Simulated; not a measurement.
Consider a (111) superlattice of 5 double layers of Si and 7 of Ge (both in the diamond type, Ge strained to fit), in-plane lattice that of Si; the cell holds Si10Ge14. Offsets are the edge of Ge less that of Si.

Values marked by level come from PBE (plane waves to 420 eV, PAW); r2SCAN (plane waves to 500 eV, PAW); HSE06 (plane waves to 420 eV, PAW); HSE06 with spin-orbit coupling (plane waves to 420 eV, PAW). Geometries and values that name no level are of the first. Values not marked SOC have no spin–orbit coupling; PBE gaps are too small against experiment. Its k-point mesh 9×9×1, Fermi–Dirac width 0.01 eV. HSE06 ran on meshes of its own (6×6×1, 6×6×2); its edges and gaps are taken over the mesh and over extra points off it, mostly where PBE has its edges.

**Question.** Predict its period, gap and band alignment.

**Answer.** period: 39.47 Å
in-plane lattice vector: 3.868 Å
strain of bulk Ge held on this lattice, in plane and along the normal: -5.05 %, then +1.95 %
PBE gap of the superlattice over the mesh and listed points off it: under 0.05 eV, a closing that PBE's small gaps can cause
HSE06 gap of the superlattice over the mesh and listed points off it: 0.37 eV
r2SCAN gap of the superlattice over the mesh and listed points off it: 0.07 eV
HSE06+SOC gap of the superlattice over the mesh and listed points off it: 0.26 eV
valence offset with the HSE06 line-up: +1.08 eV
conduction offset with the HSE06 line-up: +0.23 eV
valence offset (HSE06+SOC): +1.17 eV
conduction offset (HSE06+SOC): +0.23 eV
alignment (HSE06+SOC): on the border of type II (staggered) and type III (broken gap), as the valence edge of strained Ge lies about level with the conduction edge of Si; confinement in the thin layers keeps the superlattice's own gap open
